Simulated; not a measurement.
Input and output of a zone-centre phonon calculation for HfRu3 (P6_3/mmc, 8 atoms in the cell).

Level of theory: LDA (PW92), PAW files made with PBE (plane waves).

```xyz
8
Lattice="5.6645 0.0000 0.0000 -2.8323 4.9056 0.0000 0.0000 0.0000 4.4593" Properties=species:S:1:pos:R:3 pbc="T T T"
Hf     2.8323     1.6352     1.1148
Hf     0.0000     3.2704     3.3445
Ru     1.3986     0.8075     3.3445
Ru     1.4337     4.0981     1.1148
Ru     0.0000     1.6149     1.1148
Ru     2.8323     3.2907     3.3445
Ru     4.2659     0.8075     3.3445
Ru    -1.4337     4.0981     1.1148
```

Reference input (self-consistent single point, DFT, PBEsol, plane waves, PAW files made with PBE): basis.ecutwfc = 30.9 Ry; kpoints.mp_grid.grid = 4 4 5; hamiltonian.xc = pbesol; hamiltonian.pseudopotentials = {kind: paw} (the program's default PAW files); scf.occupations.method = gaussian; scf.occupations.width = 0.0073 Ry. This run's input differs from it in these lines:

Input:
```diff
@@ -19,3 +19,3 @@
 hamiltonian:
-  xc: pbesol
+  xc: lda
   pseudopotentials: { paw: { folder: ./paw }, kind: paw }
@@ -23,6 +23,4 @@
   occupations: { method: gaussian, width: 0.0073 Ry }
-output:
-  forces: true
-  eigenvalues: true
-  stress: true
+phonons:
+  method: dfpt
```

Log, with long lists cut:

```
SCF iter   1: F=—  HF=-65539.443380 eV  |F-HF|=—  |Δ(HF+E_count)|=         —  Δρ=3.05e-1  dr2=2.53e2  ethr=3.10e-3  ⟨swp⟩=5.0  Hψ=8168  notcnv=0
all-band conjugate gradients solve this SCF's bands
preconditioner: auto → Kerker (q_TF=auto, 2.810 Å⁻¹)
SCF iter   2: F=—  HF=-65513.370592 eV  |F-HF|=—  |Δ(HF+E_count)|=    2.61e1  Δρ=1.38e-1  dr2=5.67e1  ethr=3.10e-3  ⟨swp⟩=3.0  Hψ=5521  notcnv=0  defer=207
   [... lines left out ...]
SCF iter  10: F=—  HF=-65505.910860 eV  |F-HF|=—  |Δ(HF+E_count)|=   1.97e-6  Δρ=8.34e-6  dr2=7.20e-8  ethr=2.12e-9  ⟨swp⟩=2.0  Hψ=4119  notcnv=0  defer=197
SCF iter  11: F=—  HF=-65505.910860 eV  |F-HF|=—  |Δ(HF+E_count)|=   1.69e-8  Δρ=1.61e-6  dr2=3.72e-9  ethr=4.87e-11  ⟨swp⟩=2.0  Hψ=4540  notcnv=0  defer=197
SCF iter  12: F=—  HF=-65505.910860 eV  |F-HF|=—  |Δ(HF+E_count)|=  7.06e-10  Δρ=2.42e-7  dr2=5.31e-11  ethr=2.51e-12  ⟨swp⟩=2.0  Hψ=3313  notcnv=0  defer=197
SCF iter  13: F=-65505.910860 eV  HF=-65505.910860 eV  |F-HF|=1.46e-11  |Δ(HF+E_count)|=  7.28e-12  Δρ=4.88e-8  dr2=2.10e-12  ethr=1.00e-12  ⟨swp⟩=11.6  Hψ=14374  notcnv=0
SCF 1 converged in 13 iterations: F = -65505.910860 eV  dr2 = 2.10e-12
DFPT response loops at Γ: preconditioner auto → Kerker (q_TF=auto, 2.810 Å⁻¹) (partly filled bands, converged f_vac=0.000) …
Free energy (F): -65505.910860 eV
Internal energy: -65505.861599 eV  (E = F + TS)
E sigma→0 (E₀):  -65505.886229 eV
Entropy (-TS):   -0.049261 eV (-6.158 meV/atom)
Fermi energy:    21.048288 eV
--- Phonons (Γ-DFPT): 4 representative perturbations + reference, on 30 of 80 k-points (Σ response iterations 15) ---
  k mesh reduced under 2 symmetry operations, with k and −k counted as one. Each operation leaves every solved displacement unchanged or reverses it
  ASR residual: 1.530e-4 → 0.000e0 eV/Å²; symmetrization residual: 3.389e-5 eV/Å²
  ASR residual per site (eV/Å²): 1.53e-4 1.53e-4 3.36e-5 3.36e-5 4.21e-5 4.21e-5 3.36e-5 3.36e-5
  Γ frequencies (cm⁻¹): 0.00 0.00 0.00 37.48 37.48 80.61 90.17 102.41 102.41 117.01 117.01 120.25 120.25 136.22 136.22 144.43 149.80 160.90 164.81 168.28 168.28 174.23 174.23 174.64
  non-analytic LO–TO correction: not included (Born effective charges unavailable; polar crystals: no LO–TO splitting at Γ)
```

The run converged in 13 iterations. 

Summary of the result:
- Free energy E − TS (on the zero of these files) = -65505.9109 eV
- Fermi level (on the code's own zero) = 21.05 eV
- Zone-centre frequencies (cm⁻¹; negative means imaginary) = 0, 0, 0, 37, 37, 81, 90, 102, 102, 117, 117, 120, 120, 136, 136, 144, 150, 161, 165, 168, 168, 174, 174, 175

The starting cell comes from a database of computed structures (which also holds hypothetical and non-ambient phases and stackings), without a prior relaxation at this level. Spin polarisation is off.

Cost on one core of a shared machine: roughly 6 min.
